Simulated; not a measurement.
Consider this model of amorphous Ge₂₀S₄₀.

```xyz
60
Lattice="11.7273 0.8313 -0.6193 0.8313 12.2688 -0.4293 -0.6193 -0.4293 11.4622" Properties=species:S:1:pos:R:3 pbc="T T T"
Ge     3.2747     7.6622     3.9581
Ge     0.9120     1.6827     6.9749
Ge     2.1199    11.3105     8.8388
Ge     4.5125    10.5159     2.4246
Ge     6.9273     8.1609     3.7803
Ge     7.9543     8.2321    10.0650
Ge     9.2728     2.2498     9.0818
Ge     3.4715     0.7646     0.6370
Ge     2.6935     6.1674     7.6490
Ge    10.4368     4.8521     1.9593
Ge     2.9186     1.5046     3.8903
Ge     0.3113     6.3469     4.9188
Ge     6.3214     0.6558    10.2904
Ge     9.9367     5.4232    10.5248
Ge     8.5234     1.6738     2.1088
Ge     6.1016     0.8273     3.4711
Ge     7.1611     7.4376     0.7029
Ge     6.2512     6.5294     6.8059
Ge     7.4457     4.6827     4.0550
Ge     2.6937     8.7545    10.3480
S      8.6660     9.9892     8.6913
S      2.7558    11.8121     2.9232
S      6.5186     2.7739     2.2947
S      7.8166     7.8304     5.8114
S      1.8212     3.0836     8.5959
S      9.9629     4.3341     8.5675
S      4.0713    10.3030     9.4854
S      3.3981     3.9899     7.6382
S      0.6196     1.0010    10.3408
S     10.4830     2.6379     2.4952
S      2.1244     5.6617     3.8819
S      1.4650     2.7069     5.0518
S      4.7552     1.0978     5.1877
S      0.7668     9.6511     9.5622
S      2.5318    11.8400     6.6968
S      0.4113     4.4819     1.2096
S      3.7775     8.7839     1.1579
S      5.9531     6.2950     2.9801
S      6.1879    11.6785     1.3796
S     10.5981     1.2952    10.6903
S      4.2872     1.4905    10.5787
S     10.3901     2.3796     5.9616
S      2.9030     6.5689     9.8890
S      5.4847     9.8386     4.3389
S      4.1336     7.5447     6.5142
S      9.7629     0.9465     7.2807
S      8.3208     8.8159     2.1937
S      7.1134     2.5889     9.4529
S     10.2306     5.8093     3.9758
S     11.4842     9.2094     3.5767
S      0.5261     6.4416     7.1874
S      9.0478    12.5837     3.4915
S      6.5828     6.6142     8.9854
S      6.2465     4.4317     6.0501
S      1.5831     9.1585     4.7830
S      8.7508     5.3512     0.4673
S      7.0887    11.2392     8.3179
S      3.4291     2.6879     2.1215
S     10.1845     7.5285     9.9596
S      9.3014    12.5499    -0.0909
```

The numbers are results of PBE, scalar-relativistic without spin-orbit coupling (plane waves to 420 eV, PAW), not measurements.

A CHGNet melt-quench gave the starting glass, which DFT then relaxed. The hot cell started wider than the set density and was brought back towards it in steps. It is the lowest in DFT energy of 4 quenches. It is a model cell: composition and starting density were chosen by hand, and all elements were melted together. No dispersion term was used. Its density started from a set value of 2.78 and ended at 2.78 g/cm³. The quench (nominally 86 K/ps over its main leg) was far faster than any real one, so the model tends to hold more defects than a real film. One small periodic cell is one sample of the glass; other quenches scatter about these values. The volume was held where the preparation left it and the shape relaxed, at a PBE pressure of 0.9 GPa. Stress components on the final sampling reach 1.1 GPa. Cycles of charging lowered its energy after that relaxation.

Bonds are counted up to Ge-Ge 2.85 Å, Ge-S 2.56 Å, S-S 2.39 Å.

Give the coordination numbers, mean bond lengths and angles.


```yaml
Mean coordination of Ge: 3.60 (4 with 2, 16 with 4)
Mean coordination of S: 2.00 (40 with 2)
Mean Ge-S bond: 2.279 Å (spread 0.055 Å, 70 counted)
Mean S-S bond: 2.058 Å (spread 0.011 Å, 5 counted)
Mean Ge-Ge bond: 2.811 Å (spread 0.000 Å, 1 counted)
Bond angle at Ge: mean 108.8°, spread 10.2°
Bond angle at S: mean 100.8°, spread 10.4°
```

Which atoms depart from the most common coordination of their element?

Ge1 has 2 (S31 2.31 Å, S55 2.40 Å); Ge8 has 2 (S41 2.39 Å, S58 2.43 Å; S39 at 2.60 Å just beyond); Ge17 has 2 (S47 2.34 Å, Ge6 2.81 Å; S56 at 2.63 Å just beyond); Ge19 has 2 (S54 2.34 Å, S38 2.45 Å).
